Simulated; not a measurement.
Base system: Mn$_{3}$Rh in the Cu3Au type structure (space group Pm-3m, No. 221; a = 3.5534 Å; not spin-polarised; relaxed with 0.1 eV smearing). Axes: x, y, z lie along the cube axes.

Level of theory: PBEsol/PAW, spin-orbit coupling left out.

A first run, uniaxial strain ε_yy = −1.22 %, gives secant values C11 ≈ 450 GPa and C12 ≈ 250 GPa from its stress. A second run applies isotropic strain −1.91 %.

Task: What does linear elasticity predict for the bulk modulus −ΔP/(ΔV/V₀) in the second run, and what does the run give?

Result: Linear elasticity: (C11 + 2 C12)/3 = 320 GPa. The run gives 360 GPa; any difference comes from nonlinear terms at these strains and numerical noise.

No phonon test of stability was made. The final runs are not spin-polarised.
